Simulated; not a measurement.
The starting structures come from a database of crystals and need not be the phases stable at ambient conditions.

**Evanescent states of Al2Os (I4/mmm, not sure to be the ambient phase, 3 atoms a cell, 13.8 Å³ an atom) along the normal of (001)**

The numbers are results of r2SCAN (plane waves, PAW), not measurements.

The gap is the functional's own. No spin-orbit coupling. Mid-gap values are interpolated on the energy grid.

Energies count from the valence-band top; κ is the least over a 10×10 mesh across the current.

| E (eV) | κ (1/Å) | where |
|---|---|---|
| 0.03 | 0.030 | off Γ |
| 0.07 | 0.051 | off Γ |
| 0.12 | ___ | off Γ |
| 0.17 | ___ | off Γ |
| 0.23 | ___ | off Γ |
| 0.28 | ___ | off Γ |
| 0.33 | ___ | off Γ |
| 0.38 | ___ | off Γ |
| 0.42 | 0.104 | off Γ |
| 0.47 | 0.061 | off Γ |

Task: Fill in the missing entries.

Result: 
- 0.12, κ (1/Å): 0.066
- 0.17, κ (1/Å): 0.077
- 0.23, κ (1/Å): 0.086
- 0.28, κ (1/Å): 0.093
- 0.33, κ (1/Å): 0.100
- 0.38, κ (1/Å): 0.106
